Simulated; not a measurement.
Consider this model of amorphous zirconia (Zr40O80).

```
CELL_PARAMETERS angstrom
     11.53577     0.00132    -0.03143
      0.00132    11.17393     0.00817
     -0.03143     0.00817    11.47384
ATOMIC_POSITIONS crystal
  Zr 0.90237 0.96743 0.84994
  Zr 0.76359 0.68337 0.65229
  Zr 0.37713 0.15304 0.16772
  Zr 0.31190 0.96738 0.43896
  Zr 0.40490 0.54684 0.10513
  Zr 0.00958 0.02833 0.26295
  Zr 0.93245 0.37453 0.67981
  Zr 0.54332 0.12648 0.40728
  Zr 0.53074 0.50151 0.77819
  Zr 0.82383 0.08546 0.56169
  Zr 0.11476 0.26771 0.49344
  Zr 0.69218 0.57922 0.25664
  Zr 0.45244 0.83075 0.21722
  Zr 0.91962 0.77010 0.08782
  Zr 0.59770 0.31093 0.09738
  Zr 0.20497 0.81830 0.00953
  Zr 0.32550 0.80770 0.72798
  Zr 0.14389 0.06254 0.70687
  Zr 0.67118 0.22120 0.78943
  Zr 0.03945 0.86815 0.53340
  Zr 0.11312 0.49000 0.95562
  Zr 0.42603 0.01451 0.91644
  Zr 0.20464 0.48664 0.67923
  Zr 0.03188 0.70480 0.78792
  Zr 0.38083 0.30921 0.90063
  Zr 0.69143 0.02486 0.06814
  Zr 0.54336 0.75435 0.90565
  Zr 0.12958 0.12942 0.01002
  Zr 0.87632 0.26858 0.03003
  Zr 0.85718 0.26616 0.33344
  Zr 0.19151 0.66819 0.27359
  Zr 0.37835 0.21203 0.63666
  Zr 0.37053 0.43005 0.42455
  Zr 0.66739 0.40511 0.51051
  Zr 0.51335 0.67341 0.49121
  Zr 0.96728 0.58858 0.44583
  Zr 0.75271 0.86303 0.36002
  Zr 0.80181 0.53823 0.94778
  Zr 0.58960 0.92510 0.63261
  Zr 0.11159 0.35931 0.21387
  O  0.44654 0.05989 0.54988
  O  0.52921 0.21840 0.25232
  O  0.81713 0.90596 0.99952
  O  0.36483 0.56886 0.53174
  O  0.20425 0.48791 0.10759
  O  0.66403 0.92768 0.21054
  O  0.51881 0.70337 0.08188
  O  0.64431 0.09775 0.66764
  O  0.48335 0.29201 0.49325
  O  0.31135 0.14716 0.98179
  O  0.12564 0.96291 0.38188
  O  0.47891 0.16838 0.80681
  O  0.22842 0.41048 0.84848
  O  0.05580 0.31631 0.00649
  O  0.39190 0.96850 0.11487
  O  0.44559 0.66821 0.76867
  O  0.67353 0.00039 0.46870
  O  0.06375 0.53029 0.30470
  O  0.04424 0.51213 0.77198
  O  0.19617 0.67235 0.69051
  O  0.55510 0.50231 0.41066
  O  0.96376 0.58913 0.99651
  O  0.07585 0.27731 0.67469
  O  0.94435 0.70592 0.59685
  O  0.31452 0.80245 0.33879
  O  0.03170 0.09079 0.85737
  O  0.88105 0.90473 0.47546
  O  0.58231 0.71818 0.32064
  O  0.43628 0.81718 0.56890
  O  0.74283 0.19500 0.14522
  O  0.26564 0.17833 0.76791
  O  0.96974 0.11998 0.10310
  O  0.57646 0.34071 0.91124
  O  0.22122 0.91205 0.60124
  O  0.85407 0.66550 0.80606
  O  0.27035 0.35596 0.56684
  O  0.30723 0.71898 0.13070
  O  0.81717 0.67735 0.36178
  O  0.92666 0.29914 0.49442
  O  0.70483 0.23209 0.45214
  O  0.08814 0.74332 0.14764
  O  0.34312 0.11667 0.33832
  O  0.40901 0.33051 0.08620
  O  0.06954 0.47195 0.54986
  O  0.67127 0.78285 0.52460
  O  0.64044 0.36949 0.68872
  O  0.82196 0.50439 0.58078
  O  0.37360 0.81543 0.92409
  O  0.78101 0.65104 0.11273
  O  0.34138 0.54814 0.28563
  O  0.85868 0.38390 0.86350
  O  0.76553 0.43762 0.34743
  O  0.20357 0.21130 0.15923
  O  0.42084 0.50389 0.93692
  O  0.78139 0.13474 0.91970
  O  0.64451 0.59460 0.88572
  O  0.60849 0.58118 0.61874
  O  0.48075 0.95040 0.35081
  O  0.85866 0.08426 0.34560
  O  0.08741 0.72218 0.42200
  O  0.00843 0.82617 0.93376
  O  0.82901 0.22480 0.68757
  O  0.16765 0.66770 0.91487
  O  0.93314 0.34884 0.19189
  O  0.21600 0.35406 0.35979
  O  0.53963 0.13252 0.03866
  O  0.14040 0.97239 0.09234
  O  0.00890 0.06465 0.57896
  O  0.46065 0.93231 0.75816
  O  0.04320 0.20994 0.32903
  O  0.23053 0.13363 0.54811
  O  0.40865 0.38262 0.73003
  O  0.90313 0.87905 0.23132
  O  0.58253 0.92611 0.95712
  O  0.56364 0.48125 0.16964
  O  0.81505 0.96437 0.70088
  O  0.03132 0.88087 0.72176
  O  0.23297 0.94326 0.84096
  O  0.65310 0.79573 0.74975
  O  0.75331 0.40493 0.06027
```

Methods: PBE, scalar-relativistic without spin-orbit coupling; r2SCAN, scalar-relativistic without spin-orbit coupling; HSE06, scalar-relativistic without spin-orbit coupling. Neutral PBE cell, which sets geometry, pressure and energy: sampling: a 2×2×2 Γ-centred mesh; Fermi-Dirac width 0.02 eV; no spin polarisation. Exact exchange is cut at the faces of this 11 Å cell, which leaves hybrid gaps a finite-size error.

Preparation: random packing, a CHGNet melt and quench, and a DFT relaxation. O atoms were pushed apart during the dynamics, to hinder bonds among them. The hot cell started wider than the set density and was brought back towards it in steps. It is the lowest in DFT energy of 4 quenches. It is a model cell: composition and starting density were chosen by hand, and all elements were melted together. No dispersion term was used. Cooling ran many orders faster than in experiment, which tends to leave more defects and strain. Values belong to this one cell and scatter from quench to quench. The volume was held where the preparation left it and the shape relaxed.

Q: Give the pressure, the energy against reference phases and the spacing of the highest filled and lowest empty levels.

A: 
| Quantity | Value |
|---|---|
| Pressure on a 2×2×2 Γ-centred mesh | -3.87 GPa |
| Largest force and stress component on that mesh (the relaxation ran on the zone centre alone) | 0.03 eV/Å and 3.9 GPa |
| Energy relative to monoclinic ZrO2 (lowest mix at this level among the phases computed, not always the ambient ones) | 0.155 eV/atom |
| Level gap on a 2×2×2 Γ-centred mesh (PBE) | 3.14 eV |
| Level gap at the zone centre (PBE) | 3.18 eV |
| Level gap at the zone centre (r2SCAN) | 3.62 eV |
| Level gap at the zone centre (HSE06) | 4.69 eV |
| Distance between the nearest levels spread over more than a fifth of the atoms or a third of the atoms of their main element (six at least) (PBE, zone centre) | 3.64 eV |

Q: At PBE and the zone centre, how localised are the states just below and above the Fermi level (participation number: the atoms over which a state spreads)?

A: The highest filled state is spread over 4.0 atoms' worth, largest on O98, with weights by element (charge in smoothed Voronoi cells) O 0.95, Zr 0.05. The lowest empty state is spread over 42.6 atoms' worth, largest on Zr38, with weights by element (charge in smoothed Voronoi cells) Zr 0.66, O 0.34.

At PBE the levels at the filled edge of the gap are localised (band-tail or defect states), and the nearest spread-out levels lie 3.6 eV apart at the zone centre.

Cut-offs for bonds: Zr-Zr 3.41 Å, Zr-O 2.88 Å, O-O 1.58 Å. Two cations that share two anions don't count as bonded, nor two that share one unless they lie closer than Zr-Zr 3.32 Å.

Added carriers, by PBE, scalar-relativistic without spin-orbit coupling on the zone centre alone. Charged cells keep the cell fixed and stand in a uniform background, with no image correction, at a width of 0.01 eV; where the count is odd the moment is locked at 1 μB, unless the neutral cell bore moments. Each starts from the undistorted neutral geometry alone. PBE's self-interaction favours spread-out carriers, so it can miss traps that a hybrid finds.

Q: What happens at PBE when the cell takes an extra electron and the atoms relax?

A: Relaxation lowers the charged cell by 0.07 eV. The largest moves are O118 0.07 Å, O54 0.06 Å, O62 0.05 Å, O45 0.05 Å. The level that holds the added charge spreads over 31.4 atoms' worth, most on Zr29 (weight 0.10): a carrier spread over the cell. No bond crosses its cut-off with a change of over 0.15 Å (metal-metal contacts aside). Made neutral again at that geometry, the cell lies +0.10 eV from the neutral start.

Q: What happens at PBE when the cell takes a hole and the atoms relax?

A: Relaxation lowers the charged cell by 0.51 eV. The largest moves are O98 0.29 Å, O82 0.15 Å, Zr4 0.13 Å, Zr8 0.12 Å. The level that was emptied spreads over 2.9 atoms' worth, most on O98 (weight 0.42): a localised (trapped) carrier, which neighbours of that atom can share. No bond crosses its cut-off with a change of over 0.15 Å (metal-metal contacts aside). Made neutral again at that geometry, the cell lies +1.12 eV from the neutral start.
